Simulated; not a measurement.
**Amorphous Si48Ge24**

Preparation: random packing, a CHGNet melt and quench, and a DFT relaxation. The hot cell started wider than the set density and was brought back towards it in steps. It is the lowest in DFT energy of 4 quenches. It is a model cell: composition and starting density were chosen by hand, and all elements were melted together. No dispersion term was used. It was annealed in between by ab initio MD, 81 steps of 2.0 fs from 935 K.

These are PBE, scalar-relativistic without spin-orbit coupling (plane waves to 420 eV, PAW) values and carry that method's errors. Geometry, pressure, stress and energy are those of the PBE run. Its sampling: a 2×2×2 Γ-centred mesh; Fermi-Dirac width 0.05 eV; no spin polarisation. The levels at the Fermi energy are partly filled. A closed spacing in one fast-quenched cell at PBE doesn't show the material to be a metal.

| Quantity | Value |
|---|---|
| Number of atoms in the cell | 72 |
| Density (volume relaxed, without dispersion) | 3.32 g/cm³ |
| Volume per atom | 21.50 Å³ |
| Pressure on a 2×2×2 Γ-centred mesh | 0.6 kbar |
| Largest force and stress component on that mesh (the relaxation ran on one k-point at (1/4, 1/4, 1/4)) | 0.24 eV/Å and 0.4 GPa |
| Energy relative to silicon + germanium (lowest mix at this level among the phases computed, not always the ambient ones) | 0.295 eV/atom |
| Gap on a 2×2×2 Γ-centred mesh (PBE) | within the smearing (under twice its width) |

Neighbours within Si-Si 2.70 Å, Si-Ge 2.80 Å, Ge-Ge 2.85 Å count as bonded.

The mean coordination of Si comes out as 4.15 (1 with 3, 40 with 4, 6 with 5, 1 with 6). The mean coordination of Ge is 4.12 (1 with 3, 19 with 4, 4 with 5) and the mean Si-Si bond is 2.391 Å (spread 0.052 Å, 70 counted). The mean Si-Ge bond comes out as 2.503 Å (spread 0.090 Å, 59 counted).

Its density started from a set value of 3.17 g/cm³. The simulated quench (nominally 52 K/ps over its main leg) is rapid and tends to freeze in more defects than a deposited or slowly cooled glass has. One small periodic cell is one sample of the glass; other quenches scatter about these values. Volume and shape were free in the relaxation. On a 2×2×2 Γ-centred mesh force components of up to 0.24 eV/Å stay, since the relaxation ran on one k-point at (1/4, 1/4, 1/4).
